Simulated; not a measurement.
System: GaAsO₄ (P3₁21, No. 152). Method: BLYP (plane waves, PAW).

Settings: plane-wave cutoff 520 eV, 12×12×4 k mesh (along the axes of the cell as run), Fermi–Dirac smearing 0.01 eV, scalar-relativistic PAW data made under PBE.

Cell (relaxed at this level):

```cif
data_As3Ga3O12
_chemical_formula_sum 'Ga3 As3 O12'
_space_group_name_H-M_alt 'P3121'
_space_group_IT_number 152
_space_group_name_Hall 'P 31 2"'
_cell_length_a 5.19793
_cell_length_b 5.19793
_cell_length_c 11.74130
_cell_angle_alpha 90.000
_cell_angle_beta 90.000
_cell_angle_gamma 120.000
loop_
_atom_site_label
_atom_site_type_symbol
_atom_site_symmetry_multiplicity
_atom_site_Wyckoff_symbol
_atom_site_fract_x
_atom_site_fract_y
_atom_site_fract_z
_atom_site_occupancy
Ga1 Ga 3 a 0.54159 0.54159 0.00000 1
As1 As 3 b 0.54152 0.54152 0.50000 1
O1 O 6 c 0.09445 0.69450 0.28114 1
O2 O 6 c 0.28534 0.40400 0.12511 1
```

**Question.** Give the computed bulk modulus B0, band gap, smallest direct gap on the k points sampled and pressure derivative B′ of the bulk modulus.

**Answer.** 
bulk modulus B0: 33.0 GPa
band gap: 3.00 eV (indirect)
smallest direct gap on the k points sampled: 3.08 eV
pressure derivative B′ of the bulk modulus: 3.0

Note: the cell is over a tenth larger than the published one: the level's own overestimate first of all, though another phase or state, or a fault of the published cell, is possible; the relaxation could not lower the start's symmetry, so the cell can be a saddle point above a distorted one; the bulk modulus comes from volumes at which shape and atoms were relaxed.

Spin–orbit coupling is not included.

Static lattice: no zero-point or thermal effects.

The program is a code for electronic structure.
